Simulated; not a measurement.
Start of a relaxation of Au 7H (hccchhh) (a stacking that need not occur in nature):

```yaml
crystal:
  lattice:
    - [2.93959, 0.00000, 0.00000]
    - [-1.46980, 2.54576, 0.00000]
    - [0.00000, 0.00000, 16.80117]
  atoms:
    - { symbol: Au, position: [0.00000, 0.00000, 0.00000] }
    - { symbol: Au, position: [0.66667, 0.33333, 0.14286] }
    - { symbol: Au, position: [0.33333, 0.66666, 0.28571] }
    - { symbol: Au, position: [0.00000, 0.00000, 0.42857] }
    - { symbol: Au, position: [0.66667, 0.33333, 0.57143] }
    - { symbol: Au, position: [0.00000, 0.00000, 0.71429] }
    - { symbol: Au, position: [0.66667, 0.33333, 0.85714] }
```

All values below come from PBE (plane waves to 420 eV, PAW). No spin–orbit coupling. Its k-point mesh 21×21×3, Fermi–Dirac width 0.05 eV.

Held fixed: nothing of the cell; free forces relaxed under 0.01 eV/Å.

### Question
What does it relax into, and how much energy is released?

### Answer
The energy falls by 0.011 eV, and the end has space group P-3m1, which the start had and the run cannot lower.

```yaml
crystal:
  lattice:
    - [2.91807, 0.00000, 0.00000]
    - [-1.45904, 2.52712, 0.00000]
    - [0.00000, 0.00000, 17.06392]
  atoms:
    - { symbol: Au, position: [0.00000, 0.00000, 0.00060] }
    - { symbol: Au, position: [0.66667, 0.33333, 0.14339] }
    - { symbol: Au, position: [0.33333, 0.66667, 0.28571] }
    - { symbol: Au, position: [0.00000, 0.00000, 0.42803] }
    - { symbol: Au, position: [0.66667, 0.33333, 0.57083] }
    - { symbol: Au, position: [0.00000, 0.00000, 0.71413] }
    - { symbol: Au, position: [0.66667, 0.33333, 0.85730] }
```
